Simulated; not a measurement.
Defect calculation: H interstitial in rutile SnO2

The numbers are results of PBE, PAW (plane waves to 420 eV), not measurements. The supercell holds 72 host sites (2×2×3 repeats of the unit cell), with a 2×2×2 shifted k-point sampling for the final energies. Site at the start: void with 3O nearest. Charged cells carry a point-charge image correction with potential alignment at far atoms. Dielectric constants: PBE linear response of the host. Host gap at this level: 0.68 eV. These values are not converged in cell size to better than tenths of an eV. The semilocal functional narrows the gap, so deep levels can fall outside it. Spin–orbit coupling is left out. Each state is the lowest found from its start.

Formation energies E_f are given with the Fermi level at the valence-band maximum. Chemical conditions: O-rich (Δμ(H) = -1.25 eV, bounded by H2O molecule; only phases computed here count, gases as isolated molecules at 0 K); Sn-rich (Δμ(H) = -0.097 eV, bounded by litharge SnO, H2O molecule; only phases computed here count, gases as isolated molecules at 0 K). Reference phases: H: H2 molecule in a box.

The name describes the start; the neighbours show where the added atom ended.

```json
[
 {"charge": "+1", "moment (μB)": "not spin-polarised", "largest move off a lattice site (Å)": "0.27", "neighbours of the added atom at the end (Å)": "O 0.99, O 2.10", "image correction with alignment (eV)": "0.18", "E_f, O-rich (eV)": "-0.25", "E_f, Sn-rich (eV)": "-1.40"},
 {"charge": "0†", "moment (μB)": "quenched", "largest move off a lattice site (Å)": "0.27", "neighbours of the added atom at the end (Å)": "O 1.00, O 2.09", "image correction with alignment (eV)": "0.00", "E_f, O-rich (eV)": "–", "E_f, Sn-rich (eV)": "–"},
 {"charge": "−1†", "moment (μB)": "not spin-polarised", "largest move off a lattice site (Å)": "0.27", "neighbours of the added atom at the end (Å)": "O 1.00, O 2.09", "image correction with alignment (eV)": "-0.01", "E_f, O-rich (eV)": "–", "E_f, Sn-rich (eV)": "–"}
]
```

† Not settled in this cell, so no formation energy or level is given (added electrons go into the conduction band, and no correction for band filling was made): charge 0: a level filled in part, carriers not clearly localised, level within 0.1 eV of a band edge or past it; charge −1: carriers not clearly localised, level within 0.1 eV of a band edge or past it.

Starting moments that weren't kept: charge 0 began with 1 μB and ended with 0.0.

No other site or start that was run ended lower by more than 0.1 eV.

Flagged in the runs: a host whose relaxation on this sampling wasn't shown to rest, a strain field that reaches the edge of the cell.
